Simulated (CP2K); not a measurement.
**Do energy and pressure agree? Two volumes of SnTe (I4mm, 2 atoms in the cell)**

```
CELL_PARAMETERS angstrom
      4.44657     0.00000     0.00000
      2.22329     3.85084     0.00000
      2.22329     1.28361     3.63061
ATOMIC_POSITIONS crystal
  Sn 0.00795 0.00795 0.99205
  Te 0.50000 0.50000 0.50000
```

Method: PBEsol, GPW, DZVP-MOLOPT-SR-GTH basis, GTH-PBE potentials (GTH_POTENTIALS) run with CP2K.

Settings: CUTOFF = 960 Ry; REL_CUTOFF = 50 Ry; SMEAR/METHOD = FERMI_DIRAC; ELECTRONIC_TEMPERATURE = 116.05 K; KPOINTS/SCHEME = MONKHORST-PACK 3 3 3; XC_FUNCTIONAL = PBE:PBESOL; Sn/BASIS_SET = DZVP-MOLOPT-SR-GTH-q4; Sn/POTENTIAL = GTH-PBE-q4; Te/BASIS_SET = DZVP-MOLOPT-SR-GTH-q6; Te/POTENTIAL = GTH-PBE-q6. This cutoff ends a ladder whose last two steps agree within 1 meV/atom.

The second cell is the first with its lattice scaled by 0.98, at the same fractional positions.

The starting cell has typed, rounded lattice constants, without a prior relaxation at this level. Its lattice was rescaled by up to half a per cent. The structure is rock salt with one atom moved a little off its site on purpose, which lowers the symmetry to I4mm. The 3×3×3 k-mesh is coarse for this narrow-gap semiconductor, so the pressures and the modulus belong to this mesh and are not converged values for SnTe. Values carry the incompleteness of an atom-centred basis. The potentials were made for another functional than the one used.

| cell | volume (Å³/atom) | pressure (GPa) | F less the first cell's (meV/atom) |
|---|---|---|---|
| first | 31.0835 | 2.38 | 0.00 |
| second | 29.2556 | 6.31 | ? |

Q: Estimate the energy of the second cell from the pressures, and the bulk modulus between the two volumes.

A: With P = −dF/dV, the trapezoid gives ΔF ≈ −(P₁ + P₂)/2 · ΔV = −(4.345 GPa) · (-1.8279 Å³) = 49.57 meV/atom (1 eV/Å³ = 160.22 GPa). The modulus at fixed fractional positions is B = −ΔP/Δln V = 65 GPa, a mean over the interval; zero pressure lies outside it, so this is not the modulus at equilibrium. P(V) is curved, so the trapezoid lies high by about |ΔV|³·B·(1 + B′)/(12·V̄²) = 1.13 meV/atom for an assumed B′ = 4, which leaves 48.44 meV/atom. The runs gave 48.41 meV/atom, a miss of 0.03 meV/atom. Cases were kept where this miss is small, so the page shows the method and is no test of it.

Left out of this page: 15 runs of the series outside the window shown, repeating another row's setting, or not comparable.
